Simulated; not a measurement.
Start of a relaxation of (ZnO)4/(NbN)10 rock salt (110) superlattice on NbN (ZnO and NbN held in this type, which need not be the stable form) (the substrate's cell is 0.2 % off cubic on its mesh, so the two in-plane strains differ):

```
CELL_PARAMETERS angstrom
      3.12838     0.00000     0.00000
      0.00000     4.41669     0.00000
      0.00000     0.00000    21.65855
ATOMIC_POSITIONS crystal
  Zn 0.00000 0.00000 0.99999
  O  0.00000 0.50000 0.99999
  Zn 0.50000 0.50000 0.06944
  O  0.50000 0.00000 0.06944
  Zn 0.00000 0.00000 0.13889
  O  0.00000 0.50000 0.13889
  Zn 0.50000 0.50000 0.20834
  O  0.50000 0.00000 0.20834
  Nb 0.00000 0.00000 0.27917
  N  0.00000 0.50000 0.27917
  Nb 0.50000 0.50000 0.35140
  N  0.50000 0.00000 0.35140
  Nb 0.00000 0.00000 0.42362
  N  0.00000 0.50000 0.42362
  Nb 0.50000 0.50000 0.49584
  N  0.50000 0.00000 0.49584
  Nb 0.00000 0.00000 0.56806
  N  0.00000 0.50000 0.56806
  Nb 0.50000 0.50000 0.64028
  N  0.50000 0.00000 0.64028
  Nb 0.00000 0.00000 0.71250
  N  0.00000 0.50000 0.71250
  Nb 0.50000 0.50000 0.78472
  N  0.50000 0.00000 0.78472
  Nb 0.00000 0.00000 0.85694
  N  0.00000 0.50000 0.85694
  Nb 0.50000 0.50000 0.92916
  N  0.50000 0.00000 0.92916
```

Calculation: PBE (plane waves to 420 eV, PAW). Scalar-relativistic, without spin–orbit coupling; the runs are not spin-polarised. Its k-point mesh 12×8×2, Fermi–Dirac width 0.05 eV.

Held fixed: cell quantities a, b, angles; free forces relaxed under 0.02 eV/Å.

Problem. What does it relax into, and how much energy is released?

Solution. The energy falls by 1.056 eV, and the end has space group Pmmn, which the start had and the run cannot lower.

```
CELL_PARAMETERS angstrom
      3.12838     0.00000     0.00000
      0.00000     4.41669     0.00000
      0.00000     0.00000    22.01028
ATOMIC_POSITIONS crystal
  Zn 0.00000 0.00000 0.00177
  O  0.00000 0.50000 0.99702
  Zn 0.50000 0.50000 0.06979
  O  0.50000 0.00000 0.07169
  Zn 0.00000 0.00000 0.13855
  O  0.00000 0.50000 0.13664
  Zn 0.50000 0.50000 0.20656
  O  0.50000 0.00000 0.21132
  Nb 0.00000 0.00000 0.28856
  N  0.00000 0.50000 0.27528
  Nb 0.50000 0.50000 0.34672
  N  0.50000 0.00000 0.35800
  Nb 0.00000 0.00000 0.43034
  N  0.00000 0.50000 0.41912
  Nb 0.50000 0.50000 0.48933
  N  0.50000 0.00000 0.50112
  Nb 0.00000 0.00000 0.57444
  N  0.00000 0.50000 0.56283
  Nb 0.50000 0.50000 0.63390
  N  0.50000 0.00000 0.64550
  Nb 0.00000 0.00000 0.71900
  N  0.00000 0.50000 0.70722
  Nb 0.50000 0.50000 0.77799
  N  0.50000 0.00000 0.78921
  Nb 0.00000 0.00000 0.86161
  N  0.00000 0.50000 0.85033
  Nb 0.50000 0.50000 0.91977
  N  0.50000 0.00000 0.93305
```
